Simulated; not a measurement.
**How the lattice parameter c of ZnS (R3m, No. 160, 36 atoms in the primitive cell, 108 in the hexagonal cell that c belongs to; start mp-1200568; a measured phase of this formula has another space group) moves with the method**

No measured value is used here.

| level (code) | value (Å) |
|---|---|
| LDA | 165.356 |
| PBEsol | 167.197 |
| r²SCAN+rVV10 | ? |

Q: Fill in the missing entries.

A: 
- r²SCAN+rVV10, value (Å): 167.602

Cutoffs differ between the levels. The program's density-functional and Hartree–Fock values are scalar-relativistic unless marked +SOC, with PAW data made under PBE.

A start named mp-… is a Materials Project structure, which need not be a measured phase.
